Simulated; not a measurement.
Take CsPbBr3 in the cubic perovskite structure (space group Pm-3m, No. 221; a = 6.003 Å) as the base. Axes: x, y, z lie along the cube axes.

Computed with PBE/PAW, without spin-orbit coupling.

The change: the cell is stretched by 1.20 % along z with no lateral relaxation; the atoms relax in the strained cell.

Problem. Predict the stress tensor and what it implies for the stiffness.

Solution. Stress of the strained cell less that of the base (GPa, compression positive):
```
  -0.08    0.00    0.00
   0.00   -0.08    0.00
   0.00    0.00   -0.47
```

Then −Δσ_ii/ε with ε = 0.0120 gives relaxed-ion elastic constants: C33 ≈ 39 GPa.

No phonon test of stability was made. Many cubic perovskites are stable only at high temperature; tilts and polar distortions were not tested. This is not the structure that CsPbBr3 has at room temperature and ambient pressure.
